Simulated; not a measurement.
rock salt KF, (001) cell, strained to CdS (held in plane at the lattice of CdS): strain +1.39 and +1.39 % in plane, -0.64 % along the normal after relaxing.

```
CELL_PARAMETERS angstrom
      3.88570     0.00000     0.00000
      0.00000     3.88570     0.00000
      0.00000     0.00000     5.38556
ATOMIC_POSITIONS crystal
  K  0.00000 0.00000 0.00000
  F  0.50000 0.50000 0.00000
  K  0.50000 0.50000 0.50000
  F  0.00000 0.00000 0.50000
```

Methods: PBE (plane waves to 420 eV, PAW); PBE with spin-orbit coupling (plane waves to 420 eV, PAW); HSE06 (plane waves to 420 eV, PAW); HSE06 with spin-orbit coupling (plane waves to 420 eV, PAW). Geometries and values that name no level are of the first. Values not marked SOC have no spin–orbit coupling; PBE gaps are too small against experiment. Its k-point mesh 8×8×6, Fermi–Dirac width 0.01 eV. HSE06 ran on meshes of its own (5×5×4, 4×4×3); its edges and gaps are taken over the mesh and over extra points off it, mostly where PBE has its edges.

All levels ran on one geometry.

```csv
level,mesh,gap (eV),valence edge over the mean potential (eV),conduction edge (eV)
PBE,8×8×6,5.84,-1.60,4.24
HSE06,5×5×4,7.82,-3.18,4.63
PBE+SOC,8×8×6,5.83,-1.59,4.24
HSE06+SOC,4×4×3,7.80,-3.16,4.63
```
